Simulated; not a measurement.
**SnO: O vacancy, symmetric start**

Start from a 32-atom supercell of SnO in the litharge type structure (space group P4/nmm, No. 129; a = 3.770 Å, c = 4.560 Å; layered, stacked along the Cartesian z axis) at its relaxed geometry.

Now apply this change: one O atom is removed, atoms relaxed at fixed cell.

Calculations: plane-wave PAW DFT at the PBEsol-D3(BJ) level (unnamed code 420 eV), spin-orbit coupling left out. Settings: 5×5×5 k-points, 0.05 eV Fermi–Dirac smearing.

The pressure goes from zero to -0.5 GPa and the energy gained by relaxation comes out as 0.02 eV. The largest displacement of a host atom from its site in the perfect cell amounts to 0.02 Å and the mean distance from the defect site to its nearest host atoms shrinks by 0.02 Å, from 2.21 Å to 2.19 Å.

Cost of the whole job for the changed cell (relaxation, final SCF and bands): about 30 core-minutes (a rough figure).

At this level the perfect host has overlapping bands and no gap, whereas real SnO is a semiconductor, so the vacancy sits in a metallic host here. The defect repeats every 8.8 Å: this is an ordered compound, not a dilute defect. The defect started on the symmetric site and kept its symmetry, so it may sit on a saddle. The final runs are not spin-polarised. The defect cell is not spin-polarised.
